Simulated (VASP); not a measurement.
**Lattice constant a of rock-salt oxides and chalcogenides of divalent metals: PBEsol against PBE**

VASP (plane waves, PAW); cells keep the symmetry of their structure type. Static lattice, each level at its own minimum.

Here x stands for PBE a and y for PBEsol less PBE.

```csv
solid,PBE a (Å),PBEsol less PBE (Å),cut-off (eV)
CdO,4.784,?,520
MgS,5.224,-0.045,520
BaO,5.617,-0.081,520
CaSe,5.966,-0.088,520
PbS,6.009,-0.104,520
SnTe,6.407,-0.121,520
BaTe,7.089,-0.120,520
```

Taking a straight line for y over the 6 complete rows: With u = x - 6.1, the rows have u = -0.8760, -0.4830, -0.1340, -0.0910, 0.3070, 0.9890. Means: u -0.048000, y -0.0932. About the means, the sum of products is -0.082860 and the sum of squares of u is 2.0854; the slope is their ratio. Least squares gives y = -0.0951 - 0.03973·u. Residuals (row less fit): 0.0153, -0.0051, 0.0018, -0.0125, -0.0137, 0.0144; standard error 0.0143 (degrees of freedom: 4). The slope is -0.0397 with a standard error of 0.0099.

Task: Predict the withheld y at x = 4.784 from the fit, and compare with the calculation.

Result: u = -1.3160, so y = -0.0951 - 0.03973 × (-1.3160) = -0.0428 Å. The calculation gives -0.076 Å, 0.0332 Å below the prediction (43.7 % of the range of y in the table). The row lies outside the fitted rows, so this is an extrapolation. From the scatter of the fitted rows alone, a prediction at this place has a standard error of 0.0199 Å, so the miss is 1.7 times that.

SnTe stands in this structure, which distorts at low temperature. The rows are a random draw from the solids of this series computed here; series whose standard error about the line passes 12 to 30 % of the range of y, or with no trend, aren't shown in this form.
